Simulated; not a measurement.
Related cells compared by their band gap.

Cell A: LiF (P6₃/mmc), 4 atoms in the cell; this is a structure built by hand that this text hasn't matched to a measured one, k-point mesh 12×12×8 on the run's own vectors.
```xyz
4
Lattice="3.3283 0.0000 0.0000 -1.6642 2.8824 0.0000 0.0000 0.0000 4.0979" Properties=species:S:1:pos:R:3 pbc="T T T"
Li     0.0000     1.9216     3.0735
F      1.6642     0.9608     3.0735
F      0.0000     1.9216     1.0245
Li     1.6642     0.9608     1.0245
```

Cell B: LiF (zinc blende, F-43m), 2 atoms in the cell; this is a structure built by hand that this text hasn't matched to a measured one, k-point mesh 14×14×14 on the run's own vectors.
```xyz
2
Lattice="0.0000 2.1819 2.1819 2.1819 0.0000 2.1819 2.1819 2.1819 0.0000" Properties=species:S:1:pos:R:3 pbc="T T T"
Li     0.0000     0.0000     0.0000
F      1.0909     1.0909     1.0909
```

Cell C: LiF (rock salt, Fm-3m), 2 atoms in the cell, k-point mesh 14×14×14 on the run's own vectors.
```
LiF
1.0
    0.00000     2.03359     2.03359
    2.03359     0.00000     2.03359
    2.03359     2.03359     0.00000
Li F
1 1
Direct
  0.00000   0.00000   0.00000
  0.50000   0.50000   0.50000
```

Plane-wave PAW calculations with the program, its default PAW set, cutoff 420 eV, 500 eV for r2SCAN. The structures are at rest with PBE; other levels are single points on them. HSE06 runs on coarser k-point meshes, its gaps mended by the PBE difference between the two meshes. Neutral cells; Fermi-Dirac smearing of at most 0.05 eV in the solids, energies taken to zero width. The lattices are those relaxed with PBE, so at other levels the solids can be strained, which adds to the spread. A dispersion term ran beside these levels; it doesn't touch the electrons. Gaps are highest filled to lowest empty Kohn-Sham level on the run's k-point mesh, states of defects and surfaces included; edges off the mesh make the true gap smaller, and under 0.08 eV counts as none.

What does r2SCAN give for the band gap of each cell (eV)?


```tsv
system	r2SCAN
A	8.24 (direct)
B	8.37 (direct)
C	9.79 (direct)
```

With r2SCAN the value is lowest for A and highest for C.

Does the picture change with the functional?


| system | PBE | HSE06 |
|---|---|---|
| A | 7.54 (direct) | 9.67 |
| B | 7.65 (direct) | 9.81 |
| C | 8.83 (direct) | 11.12 |

With PBE the value is lowest for A and highest for C. With HSE06 the value is lowest for A and highest for C.
